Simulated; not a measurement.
## Te, carrier doping

Take Te (space group P3_121, No. 152; made of chains) as the base.

```yaml
crystal:
  lattice:
    - [4.62412, 0.00000, 0.00000]
    - [-2.31206, 4.00460, 0.00000]
    - [0.00000, 0.00000, 5.90339]
  atoms:
    - { symbol: Te, position: [0.25335, 0.00000, 0.33333] }
    - { symbol: Te, position: [0.00000, 0.25335, 0.66667] }
    - { symbol: Te, position: [0.74665, 0.74665, 0.00000] }
```

Carriers are added at fixed cell with a uniform background, and the atoms are relaxed at each doping (the position parameter 0.253 grows to 0.303 at the highest electron density), so the bands change with the structure too; the Fermi–Dirac width is that of 300 K.

Method: r2SCAN, no spin-orbit coupling.

Notes on the quantities. Fermi level from band edge: Fermi level relative to the doped band's edge (positive inside the band; to 0.05 eV).

```json
[
 {"case": "undoped", "gap between the host's bands": "0.55 eV", "Fermi level from band edge": "–"},
 {"case": "electrons 1.5×10^21 cm⁻³", "gap between the host's bands": "0.54 eV", "Fermi level from band edge": "+0.40 eV"},
 {"case": "electrons 3.0×10^21 cm⁻³", "gap between the host's bands": "0.52 eV", "Fermi level from band edge": "+0.35 eV"},
 {"case": "electrons 7.0×10^21 cm⁻³", "gap between the host's bands": "zero", "Fermi level from band edge": "–"},
 {"case": "holes 1.5×10^21 cm⁻³", "gap between the host's bands": "0.56 eV", "Fermi level from band edge": "+0.25 eV"},
 {"case": "holes 3.0×10^21 cm⁻³", "gap between the host's bands": "0.56 eV", "Fermi level from band edge": "+0.40 eV"},
 {"case": "holes 7.0×10^21 cm⁻³", "gap between the host's bands": "0.58 eV", "Fermi level from band edge": "+0.70 eV"}
]
```

Carriers are added with a uniform compensating background; total energy and stress of such cells depend on the potential's zero and are not compared; many-body gap narrowing is missing at this level. Spin-orbit coupling, missing from the scalar runs, can matter with Te. No phonon test of stability was made. No dispersion term is included, though the crystal is made of layers, chains or molecules, so its spacings can come out too wide.
